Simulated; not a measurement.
ZnSe held on (001) InP takes an in-plane strain of +3.97 % and relaxes by -4.65 % along the normal; a/√2 of the free crystal is 4.054 Å.

The numbers are results of PBE (plane waves to 420 eV, PAW), not measurements. Spin–orbit coupling is left out. Its k-point mesh 7×7×6, Fermi–Dirac width 0.01 eV.

Problem. Find the Poisson ratio that this response implies and the critical thickness by Matthews and Blakeslee for 60° dislocations in a single layer, h = b (1 − ν/4) [ln(h/b) + 1] / [4π f (1 + ν)].

Solution. ε⊥/ε∥ = −2ν/(1 − ν) gives ν = 0.37 (an average over this finite strain, with about 0.1 % of mesh error in the strains). With b = a/√2 = 4.05 Å and f = 0.0397, iteration ends at h ≈ 11 Å. The formula is an equilibrium bound; grown layers often stay strained beyond it.
